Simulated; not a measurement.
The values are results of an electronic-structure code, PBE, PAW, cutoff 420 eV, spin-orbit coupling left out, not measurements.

One of the cells below gave these results:

- Pressure (mean of the normal stresses, compression positive) = 1.54 GPa
- Band gap = 0.50 eV
- Gap character = direct at Γ
- Electron mass (principal values) = 0.045, 0.045, 0.047 mₑ (at Γ)

Cell A:

```yaml
crystal:
  lattice:
    - [-0.04738, 2.97977, 2.97977]
    - [2.97977, -0.04738, 2.97977]
    - [2.93239, 2.93239, 0.00000]
  atoms:
    - { symbol: P, position: [0.74748, 0.74748, 0.75252] }
    - { symbol: In, position: [0.00252, 0.00252, 0.99748] }
```

Cell B:

```yaml
crystal:
  lattice:
    - [0.00000, 3.00033, 3.00033]
    - [3.00033, 0.00000, 3.00033]
    - [3.00033, 3.00033, 0.00000]
  atoms:
    - { symbol: P, position: [0.75000, 0.75000, 0.75000] }
    - { symbol: In, position: [0.00000, 0.00000, 0.00000] }
```

Cell C:

```yaml
crystal:
  lattice:
    - [4.14239, 0.00000, 0.00000]
    - [2.07119, 3.58741, 0.00000]
    - [2.07119, -1.19580, 3.47401]
  atoms:
    - { symbol: P, position: [0.49709, 0.75146, 0.25437] }
    - { symbol: In, position: [0.00291, 0.99854, 0.99563] }
```

### Question
Which cell is it?

### Answer
Cell C, which is InP in the zinc blende structure (space group F-43m, No. 216) after the change biaxial strain −1.70 %, plane normal [111]. The others: cell A has pressure 0.01 GPa and band gap 0.34 eV; cell B has pressure -1.17 GPa and band gap 0.33 eV.

Masses are band curvatures over ±0.01 Å⁻¹ around the edge. No phonon test of stability was made. Labels are those of the standard path for the cell's own space group.
